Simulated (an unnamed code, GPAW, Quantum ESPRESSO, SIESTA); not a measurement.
a (100) slab of Li3Bi (cut from a parent of space group no. 225; 8 atoms in the cell) computed with different codes at matched settings

Self-consistent single point.

```yaml
crystal:
  lattice:
    - [4.73124, 0.00000, 0.00000]
    - [-4.73124, 4.73124, 0.00000]
    - [0.00000, 0.00000, 15.01830]
  atoms:
    - { symbol: Bi, position: [0.00000, 0.00000, 0.66707] }
    - { symbol: Bi, position: [0.00000, 0.50000, 0.44431] }
    - { symbol: Li, position: [0.50000, 0.00000, 0.33293] }
    - { symbol: Li, position: [0.50000, 0.50000, 0.33293] }
    - { symbol: Li, position: [0.00000, 0.00000, 0.44431] }
    - { symbol: Li, position: [0.50000, 0.50000, 0.55569] }
    - { symbol: Li, position: [0.50000, 0.00000, 0.55569] }
    - { symbol: Li, position: [0.00000, 0.50000, 0.66707] }
```

All programs got the same cell, k-point mesh and kind of occupations (in the unnamed code's words: kpoints.mp_grid.grid = 8 8 1; scf.occupations.method = gaussian; scf.occupations.width = 0.272 eV); potentials, basis and cutoffs are each program's usual ones.

| code | model | largest force (eV/Å) | k-points | cutoff |
|---|---|---|---|---|
| GPAW | PBE, GPAW PAW datasets PBE (gpaw-data 1.0.1) | 0.860 | 21 | 550 eV |
| Quantum ESPRESSO | PBE, PseudoDojo standard norm-conserving (PBE) pseudopotentials | 0.849 | 15 | 75 Ry |
| SIESTA | GGA PBE, numerical atomic orbitals DZP, PseudoDojo PBE standard norm-conserving potentials (rewritten from UPF to PSML) | 0.761 | 37 | grid 400 Ry |
| unnamed code | PBE, PAW files | 0.852 | 15 | 420 eV |

Size of the force on each atom (eV/Å):

```tsv
code	Bi1	Bi2	Li3	Li4	Li5	Li6	Li7	Li8
GPAW	0.143	0.860	0.076	0.076	0.465	0.055	0.055	0.277
Quantum ESPRESSO	0.152	0.849	0.078	0.078	0.466	0.053	0.053	0.274
SIESTA	0.099	0.761	0.023	0.023	0.495	0.039	0.039	0.332
unnamed code	0.149	0.852	0.079	0.079	0.466	0.053	0.053	0.272
```

The spread over the programs that give each value: largest force within 0.099 eV/Å.

The starting cell comes from a database of computed structures (which also holds hypothetical and non-ambient phases and stackings), without a prior relaxation at this level. The slab is cut from that crystal, and its faces are unrelaxed. On the unnamed code's run: Spin-orbit coupling is off. The two faces of this cut differ, and no dipole correction was used.

Why do the programs differ, and what cannot be compared?

Differences of this kind can come from the potentials, where these differ, and from what each basis and cutoff leave unconverged. The valence holds different numbers of electrons (GPAW 36, Quantum ESPRESSO 48, SIESTA 48, the unnamed code 48). The zero of total energies and Fermi levels follows the potentials and each program's conventions, so they are not compared here. SIESTA uses small atom-centred bases, whose incompleteness enters pressures, forces and empty levels differently from a plane-wave cutoff. The programs reduce the same mesh by symmetry to different extents, which changes the work and not the result.

Left out of this page: ABINIT and FLEUR (stopped by limits of time or memory).

Keys are those of the unnamed code.
